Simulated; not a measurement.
Element substitutions in Be

The reference is Be in the hcp (Mg type) structure (space group P6_3/mmc, No. 194; a = 2.264 Å, c = 3.564 Å).

Each row replaces one element on all its sites; cell and atoms are relaxed. With B the cell comes apart into flat, widely spaced triangular sheets and is no longer close-packed; only weak forces between the sheets set its c axis.

Method: r2SCAN, no SOC.

```csv
change,c/a ratio,shortest interatomic distance
base,1.574,2.210 Å
Be → Cd,1.957,___
Be → B,___,1.706 Å
Be → Ca,1.644,___
Be → Sr,1.655,4.303 Å
```

**Question.** What belongs in the blanks?

**Answer.** 
- Be → Cd, shortest interatomic distance: 2.962 Å
- Be → B, c/a ratio: 4.347
- Be → Ca, shortest interatomic distance: 3.936 Å

Cd is hcp in nature too, while B, Ca and Sr have other ground-state structures. Each cell was relaxed in the symmetry of its start and not tested for stability.
